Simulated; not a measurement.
## A computed series for TiC: element substitutions

Base system: TiC in the rock salt structure (space group Fm-3m, No. 225; a = 4.333 Å).

Each row replaces one element on all its sites; cell and atoms are relaxed.

Levels (PAW): PBE (420 eV, without spin-orbit coupling); r2SCAN (500 eV, without spin-orbit coupling).

The base cell above is that of PBE; each level relaxes its own structures.

| case | lattice parameter a, PBE | lattice parameter a, r2SCAN |
|---|---|---|
| C → Pb | 5.720 Å | 5.687 Å |
| Ti → Hf | 4.651 Å | 4.641 Å |
| C → Ge | 5.194 Å | 5.174 Å |
| C → O | 4.281 Å | 4.257 Å |

PBE lies above r2SCAN in every row, by 0.011 Å to 0.033 Å. They put the cases in the same order.

Swap products start from the parent's structure and symmetry; they can be hypothetical, and stability was not tested. No Hubbard U is applied, and TiO was run without spin polarisation. Real rock salt TiO is a metal with many vacancies on both sublattices; the cell here has none. Run without spin polarisation: TiPb, TiC, HfC and TiGe.
